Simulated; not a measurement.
Unnamed-code run on Y2CN2O2 (P-3m1, 7 atoms in the cell): self-consistent single point.

Method: PBEsol, PAW files made with PBE (plane waves; the unnamed code).

The change in words: lattice scaled by 0.98. Reference geometry:
```
Y2C(NO)2
1.0
    3.66940     0.00000     0.00000
   -1.83470     3.17779     0.00000
    0.00000     0.00000     8.10351
Y C N O
2 1 2 2
Cartesian
  0.00000   2.11853   5.49029
  1.83470   1.05926   2.61322
  0.00000   0.00000   0.00000
  0.00000   0.00000   1.21674
  0.00000   0.00000   6.88677
  0.00000   2.11853   3.21434
  1.83470   1.05926   4.88917
```

Reference input (self-consistent single point, DFT, PBEsol, plane waves, PAW files made with PBE): basis.ecutwfc = 420 eV; kpoints.mp_grid.grid = 7 7 3; hamiltonian.xc = pbesol; hamiltonian.pseudopotentials = {kind: paw} (the program's default PAW files); scf.occupations.method = fixed. This run's input differs from it in these lines:

```diff
@@ -3,5 +3,5 @@
   lattice:
-    - [3.66939800, 0.00000000, 0.00000000]
-    - [-1.83469900, 3.17779200, 0.00000000]
-    - [0.00000000, 0.00000000, 8.10350900]
+    - [3.59601000, 0.00000000, 0.00000000]
+    - [-1.79800500, 3.11423600, 0.00000000]
+    - [0.00000000, 0.00000000, 7.94143900]
   atoms:
```

Output (repeated stretches shortened):

```
SCF iter   1: F=—  HF=-9728.442441 eV  |F-HF|=—  |Δ(HF+E_count)|=         —  Δρ=8.64e-2  dr2=8.37e0  ethr=3.10e-3  ⟨swp⟩=4.2  Hψ=2227  notcnv=0  defer=83
all-band conjugate gradients solve this SCF's bands
preconditioner: auto → Resta (q_TF=auto, 2.462 Å⁻¹)
SCF iter   2: F=—  HF=-9726.358154 eV  |F-HF|=—  |Δ(HF+E_count)|=    2.08e0  Δρ=4.05e-2  dr2=1.64e0  ethr=3.10e-3  ⟨swp⟩=2.5  Hψ=1202  notcnv=0  defer=72
   [... lines left out ...]
SCF iter   6: F=—  HF=-9725.807353 eV  |F-HF|=—  |Δ(HF+E_count)|=   1.44e-3  Δρ=6.68e-4  dr2=3.67e-4  ethr=2.30e-5  ⟨swp⟩=2.0  Hψ=897  notcnv=0  defer=100
SCF iter   7: F=—  HF=-9725.807924 eV  |F-HF|=—  |Δ(HF+E_count)|=   5.71e-4  Δρ=1.38e-4  dr2=1.39e-5  ethr=7.64e-7  ⟨swp⟩=2.0  Hψ=990  notcnv=0  defer=100
SCF iter   8: F=—  HF=-9725.807957 eV  |F-HF|=—  |Δ(HF+E_count)|=   3.24e-5  Δρ=2.72e-5  dr2=5.90e-7  ethr=2.90e-8  ⟨swp⟩=2.0  Hψ=988  notcnv=0  defer=72
SCF iter   9: F=-9725.807959 eV  HF=-9725.807959 eV  |F-HF|=2.68e-8  |Δ(HF+E_count)|=   2.14e-6  Δρ=8.04e-6  dr2=4.87e-8  ethr=2.08e-10  ⟨swp⟩=12.9  Hψ=3461  notcnv=0
SCF 1 converged in 9 iterations: F = -9725.807959 eV  dr2 = 4.87e-8
Free energy (F): -9725.807959 eV
Internal energy: -9725.807959 eV  (E = F + TS)
E sigma→0 (E₀):  -9725.807959 eV
Fermi energy:    8.263856 eV
--- Forces (eV/Å), atoms counted from 1 ---
  atom   1  Y     -0.00000000    -0.00000000     0.49844084
  atom   2  Y     -0.00000000     0.00000000    -0.49844084
  atom   3  C      0.00000000     0.00000000     0.00000000
  atom   4  N      0.00000000    -0.00000000     3.27210260
  atom   5  N      0.00000000     0.00000000    -3.27210260
  atom   6  O     -0.00000000    -0.00000000     0.06935151
  atom   7  O      0.00000000     0.00000000    -0.06935151
--- Stress (GPa, compression-positive) ---
       10.207580       0.000000       0.000000
        0.000000      10.207580      -0.000000
        0.000000       0.000000      23.917213
  P = ⅓ Tr σ = 14.7775 GPa (147.775 kbar)
  The stress holds the Pulay correction. Without it, at fixed plane waves, as pw.x and ABINIT print it: P = 14.4461 GPa
```

The run converged in 9 iterations. Against the reference run the free energy rises by 42.5 meV/atom, the pressure goes from 2.96 to 14.78 GPa, the largest force goes from 1.318 to 3.272 eV/Å and the gap on the mesh goes from 3.934 to 4.015 eV.

The starting cell comes from a database of computed structures (which also holds hypothetical and non-ambient phases and stackings), without a prior relaxation at this level. Its lattice was rescaled by a random factor within 2.5 % of one. For this run, on top of that: lattice scaled by 0.98. With a pressure of about 15 GPa the cell is away from its equilibrium volume at this level. Forces in this geometry exceed 1 eV/Å. The unnamed code's pressure includes its estimate of the finite-basis (Pulay) stress.

Keys are those of the unnamed code.
